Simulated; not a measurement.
Take Mg2Ge in the anti-fluorite structure (space group Fm-3m, No. 225; a = 6.364 Å) as the base. Axes: x, y, z lie along the cube axes.

All numbers come from DFT with PBEsol, PAW potentials and a 420 eV plane-wave cutoff, no spin-orbit coupling, earlier PAW set.

A first run, uniaxial strain ε_zz = +0.44 %, gives secant values C11 ≈ 110 GPa and C12 ≈ 22 GPa from its stress. A second run applies isotropic strain −0.76 %.

Task: What does linear elasticity predict for the bulk modulus −ΔP/(ΔV/V₀) in the second run, and what does the run give?

Result: Linear elasticity: (C11 + 2 C12)/3 = 51 GPa. The run gives 56 GPa; any difference comes from nonlinear terms at these strains and numerical noise.

Whether these cells are dynamically stable was not tested.
